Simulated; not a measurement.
# Step by step: formation energy of SiO2 (Pbcn) from the elements

Subject: the formation energy of SiO2 (Pbcn) from the elements. Reaction: Si (diamond) + O2 (gas) → SiO2 (Pbcn). A negative value means that the right-hand side lies lower. The value is per atom of the solid.

SiO2 (Pbcn), 12 atoms in the cell. Conventional cell: a = 4.114 Å, b = 5.081 Å, c = 4.526 Å, α = β = γ = 90.00°.

The program with PAW potentials; structures come from PBE relaxations, nuclei static, no net charge. The program runs with its PAW set soft_1. Other levels take these structures. The lattices are those relaxed with PBE, so at other levels the solids can be strained. A dispersion term (D3(BJ), or D4 for r2SCAN) was computed beside these levels and is taken off wherever the name lacks it. Space groups of crystals are read within 0.01 Å.

Total energies of the cells in eV, at zero smearing width. They compare only within one column; the weights balance every element.

| cell | atoms | weight | r2SCAN |
|---|---|---|---|
| SiO2 (Pbcn) | 12 | +1 | -7117.90569 |
| Si (diamond) | 2 | −2 | -1278.12992 |
| O2 (gas) | 2 | −4 | -1131.97288 |

r2SCAN: (-7117.90569) − 2 × (-1278.12992) − 4 × (-1131.97288) = -33.754 eV; dividing by 12 atoms gives -2.81 eV/atom.

What follows from the r2SCAN value: A formula unit of SiO2 has 3 atoms, so it forms with -2.8129 × 3 = -8.439 eV, or -814.2 kJ/mol at 96.485 kJ/mol per eV.
